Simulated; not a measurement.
```yaml
crystal:
  lattice:
    - [3.86904, 0.00000, 0.00000]
    - [0.00000, 5.46735, 0.00000]
    - [0.00000, 0.00000, 7.77669]
  atoms:
    - { symbol: Si, position: [0.00000, 0.98761, 0.99968] }
    - { symbol: Si, position: [0.50000, 0.23559, 0.00190] }
    - { symbol: Si, position: [0.50000, 0.48761, 0.24878] }
    - { symbol: Si, position: [0.00000, 0.73559, 0.24655] }
    - { symbol: Ga, position: [0.00000, 0.00962, 0.49308] }
    - { symbol: P, position: [0.50000, 0.26719, 0.49846] }
    - { symbol: Ga, position: [0.50000, 0.50962, 0.75537] }
    - { symbol: P, position: [0.00000, 0.76719, 0.74999] }
```

Computed with PBE (plane waves to 420 eV, PAW). No spin–orbit coupling; PBE gaps are too small against experiment. Its k-point mesh 6×5×3, Fermi–Dirac width 0.01 eV.

**Question.** This cell holds two materials in layers. Name them, and give its gap.

**Answer.** A (110) superlattice of 2 layers of Si and 2 of GaP (both in the zinc blende type), in-plane lattice that of Si; the cell holds Si4Ga2P2.
| Quantity | Value |
|---|---|
| strain of bulk GaP held on this lattice, in plane (the two values would be equal on exactly cubic Si; their difference is numerical) and along the normal | -0.63 and -0.70 %, then +0.36 % |
| PBE gap of the superlattice over the mesh and listed points off it | 0.90 eV |
